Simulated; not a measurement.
Consider Pb in the fcc (Cu type) structure (space group Fm-3m, No. 225; relaxed with 0.1 eV smearing).

```
CELL_PARAMETERS angstrom
      0.00000     2.52000     2.52000
      2.52000     0.00000     2.52000
      2.52000     2.52000     0.00000
ATOMIC_POSITIONS crystal
  Pb 0.00000 0.00000 0.00000
```

Cartesian axes are those of the cell as printed.

All numbers come from PBE, spin-orbit coupling left out.

It is then changed as follows: a pure shear with ε_xy = ε_yx = 0.0300, atoms relaxed at fixed cell.

Problem. Predict the stress tensor and what it implies for the stiffness.

Solution. Stress of the strained cell less that of the base (GPa, compression positive):
```
    0.2    -1.0     0.0
   -1.0     0.2     0.0
    0.0     0.0     0.0
```

Then −Δσ/γ with γ = 2ε = 0.0600 gives secant stiffness values (nonlinear terms included at this strain): C66 ≈ 17 GPa.

As a check, the harmonic strain energy −½ V₀ Δσ:ε is 6.1 meV/atom; the computed energy rise is 6.0 meV/atom.

Whether these cells are dynamically stable was not tested.
